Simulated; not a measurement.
System: MgO2H2 (P-3m1, No. 164). Method: PBEsol (plane waves, PAW).

Settings: plane-wave cutoff 520 eV, 12×12×8 k mesh (along the axes of the cell as run), Fermi–Dirac smearing 0.01 eV, scalar-relativistic PAW data made under PBE.

Shape and atoms are relaxed at each volume.

The direct gap at Γ against volume; x = 100 ln(V/7.875 Å³). One gap is withheld.

| V (Å³/atom) | x | gap (eV) |
|---|---|---|
| 7.560 | -4.08 | 4.605 |
| 7.717 | -2.03 | 4.487 |
| 7.875 | 0.00 | 4.374 |
| 8.032 | 1.97 | 4.265 |
| 8.190 | 3.92 | ? |

Fit a straight line to the rows shown, give the volume deformation potential and predict the withheld gap.

Means of the 4 rows: x̄ = -1.035, ȳ = 4.4328 eV. Σ(x − x̄)(y − ȳ) = -1.1434 and Σ(x − x̄)² = 20.363, so the slope is -0.0562 eV per unit of x, and dE_g/d ln V = -5.6 eV. At x = 3.92: 4.4328 + (-0.0562) × (3.92 − (-1.035)) = 4.154 eV. The run gives 4.160 eV, 0.006 eV above the line, as the curve bends the same way over all rows.

Note: the bulk modulus comes from volumes at which shape and atoms were relaxed.

The program is a first-principles code.
